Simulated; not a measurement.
# A computed series for BP: response to strain

The parent structure is BP in the zinc blende structure (space group F-43m, No. 216; a = 4.548 Å). Axes: x, y, z lie along the cube axes.

Strains are applied to the cell and any free atomic positions relax; under biaxial strain the out-of-plane vector relaxes too.

Method: Kohn–Sham DFT with the PBE functional, run with PAW and 420 eV plane waves, no spin-orbit coupling.

Notes on the quantities. energy relative to the base: free energy F.

| biaxial strain, plane normal [001], relaxed out of plane (%) | energy relative to the base (meV/atom) |
|---|---|
| -3 | 26.7 |
| -2 | 11.7 |
| -1.5 | 6.5 |
| -1 | ? |
| -0.5 | 0.7 |
| 0 | 0.0 |

### Question
Fit ΔE = Aε² + Bε³ (ε in %) to the rows shown and predict the withheld row.

### Answer
Least squares on the printed values gives A = 2.83 and B = -0.046 meV/atom (largest residual 0.0 meV/atom); this predicts 2.9 meV/atom, and the run gives 2.9 meV/atom, in agreement.

Stability against distortions was not tested.
